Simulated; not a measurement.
Variants of one calculation on a (100) slab of TaC (cut from a parent of space group no. 225; 8 atoms in the cell)

```
CELL_PARAMETERS angstrom
      3.09066     0.00000     0.00000
     -3.09066     3.09066     0.00000
      0.00000     0.00000    20.70160
ATOMIC_POSITIONS crystal
  C  0.00000 0.00000 0.33814
  C  0.00000 0.50000 0.44604
  C  0.00000 0.00000 0.55395
  C  0.00000 0.50000 0.66186
  Ta 0.00000 0.00000 0.44604
  Ta 0.00000 0.50000 0.33814
  Ta 0.00000 0.00000 0.66186
  Ta 0.00000 0.50000 0.55395
```

Base run A: PBEsol, default PAW files made with PBE run with an electronic-structure code, self-consistent single point.

Its settings: kpoints.mp_grid.grid = 10 10 1; hamiltonian.xc = pbesol; hamiltonian.pseudopotentials = {kind: paw} (the program's default PAW files); scf.occupations.method = methfessel_paxton; scf.occupations.width = 0.05 eV; efield.axis = 3; efield.dipole_correction = true.

The starting cell comes from a database of computed structures (which also holds hypothetical and non-ambient phases and stackings), without a prior relaxation at this level. The slab is cut from that crystal, and its faces are unrelaxed. Its lattice was rescaled in the plane by a random factor within 2.5 % of one. Spin-orbit coupling is off. Spin polarisation is off. In the base run, forces exceed 1 eV/Å.

ΔF is the free energy per atom less that of run A. A dash stands where there is no value to compare (another energy zero or no entropy term, no result, no spin, no clean gap, or a mesh too coarse for one). Total energies depend on the potentials, the functional and any Hubbard or dispersion term, so they are compared only between runs that share all of them.

Run A gave: largest force (eV/Å) 2.348; k-points 21.

Runs:
- B: kpoints.mp_grid.grid: 10 10 1 → 6 6 1
- C: hamiltonian.xc: pbesol → revpbe; hamiltonian.dispersion: default → d3bj [revPBE-D3BJ]
- D: crystal.symmetry.detect: default → false
- E: kpoints.mp_grid.grid: 10 10 1 → 7 7 1; scf.occupations.width: 0.05 eV → 0.03 eV
- F: scf.convergence.dr2_threshold: default (1e-07 eV) → 0.0001 eV
- G: scf.occupations.width: 0.05 eV → 0.8 eV
- H: scf.occupations.width: 0.05 eV → 0.1 eV
- I: scf.self_checks: default → high
- J: scf.mixing.algorithm: default (the program chose MSR1) → broyden; scf.mixing.beta: default → 0.9
- K: scf.mixing.preconditioner: default (the program chose LDOS) → resta; scf.mixing.eps_inf: default → 3
- L: scf.mixing.algorithm: default (the program chose MSR1) → msr1

What does run E change against A?

The free energy drops by 3.3 meV/atom and the largest force moves little (2.348 to 2.344 eV/Å).

What does run G change against A?

The free energy drops by 4.8 meV/atom and the largest force goes from 2.348 to 2.368 eV/Å.

```csv
run,ΔF (meV/atom),largest force (eV/Å),k-points
A,0.00,2.348,21
B,4.7,2.376,10
C,–,2.258,21
D,0.00,2.348,52
E,-3.3,2.344,10
F,0.00,2.347,21
G,-4.8,2.368,21
H,-0.02,2.338,21
I,0.00,2.348,21
J,0.00,2.348,21
K,0.00,2.348,21
L,0.00,2.348,21
```

Keys are those of the program.
